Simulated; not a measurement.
**(Ga,Zn)(As,Se): GaZn$_{7}$AsSe$_{7}$**

A 32-atom cell of (Ga,Zn)(As,Se) started in the zinc blende structure, site fractions Ga 0.125, Zn 0.875, As 0.125, Se 0.875, short-range order -0.05 among the nearest mixed sites of the first mixed sublattice (0 is random, a negative value favours unlike neighbours), space group Cm at the end.

The mixing enthalpy is taken against the end members in the zinc blende type, relaxed in the same cell and mesh.

Level of theory: PBE (plane waves to 420 eV, PAW). Spin–orbit coupling is left out; PBE gaps are too small against experiment. Its k-point mesh 3×3×3, Fermi–Dirac width 0.01 eV.

```
Item                                                                                               Value
----------------------------------------------------------  --------------------------------------------
volume per atom                                                                                 23.80 Å³
Se–Zn bonds (within 1.22 times the sum of covalent radii)   2.514 Å on average, from 2.443 to 2.683 (48)
As–Zn bonds (within 1.22 times the sum of covalent radii)    2.385 Å on average, from 2.367 to 2.393 (8)
Ga–Se bonds (within 1.22 times the sum of covalent radii)    2.473 Å on average, from 2.455 to 2.507 (8)
mixing enthalpy per site of the first mixed sublattice                                           106 meV
departure of the mean lattice parameter from Vegard's line                                        +0.3 %
PBE gap over the mesh and listed points off it                                                   0.41 eV
```

```
CELL_PARAMETERS angstrom
     -5.75170     5.75170     5.75484
      5.75102    -5.75102     5.75348
      5.75397     5.75329    -5.75416
ATOMIC_POSITIONS crystal
  Zn 0.99878 0.24611 0.75000
  Zn 0.99255 0.50774 0.50095
  Zn 0.99690 0.74299 0.23536
  Zn 0.24464 0.99887 0.75000
  Zn 0.99473 0.98494 0.99597
  Ga 0.24580 0.24633 0.49892
  Zn 0.25256 0.50387 0.25736
  Zn 0.49925 0.75706 0.75000
  Zn 0.24160 0.75679 0.99905
  Zn 0.50590 0.00340 0.49980
  Zn 0.51154 0.25763 0.26464
  Zn 0.77103 0.50907 0.75000
  Ga 0.49689 0.49742 0.00108
  Zn 0.74876 0.73897 0.50403
  Zn 0.74520 0.99651 0.24264
  Zn 0.75610 0.25359 0.00020
  Se 0.25181 0.50062 0.00181
  Se 0.25247 0.75309 0.75000
  Se 0.24984 0.00093 0.50052
  Se 0.49932 0.25041 0.99948
  Se 0.24825 0.24939 0.25321
  Se 0.49815 0.49758 0.75000
  Se 0.50095 0.75350 0.50128
  Se 0.74967 0.00222 0.99872
  Se 0.50076 0.99854 0.24783
  Se 0.75199 0.24968 0.75000
  As 0.74882 0.49788 0.49952
  As 0.99931 0.74836 0.00048
  Se 0.74504 0.74618 0.24679
  Se 0.99847 0.00078 0.75000
  Se 0.00000 0.24881 0.49819
  Se 0.00293 0.50071 0.25217
```
